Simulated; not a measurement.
# HfN: response to strain

Consider HfN in the rock salt structure (space group Fm-3m, No. 225; a = 4.5018 Å; relaxed with 0.1 eV smearing). Axes: x, y, z lie along the cube axes.

Strains are applied to the cell and any free atomic positions relax.

Calculations: PBEsol, spin-orbit coupling left out.

Candidates:
(a) uniaxial strain ε_zz = +3.00 %
(b) uniaxial strain ε_zz = −1.50 %
(c) uniaxial strain ε_zz = +0.50 %

Notes on the quantities. energy relative to the base: free energy F.

### Question
Order them by energy relative to the base, lowest first.

### Answer
(c) uniaxial strain ε_zz = +0.50 % (+0.5 meV/atom), (b) uniaxial strain ε_zz = −1.50 % (+5.4 meV/atom), (a) uniaxial strain ε_zz = +3.00 % (+18 meV/atom)

Stability against distortions was not tested. The final runs are not spin-polarised. An odd electron count without spin: HfN.
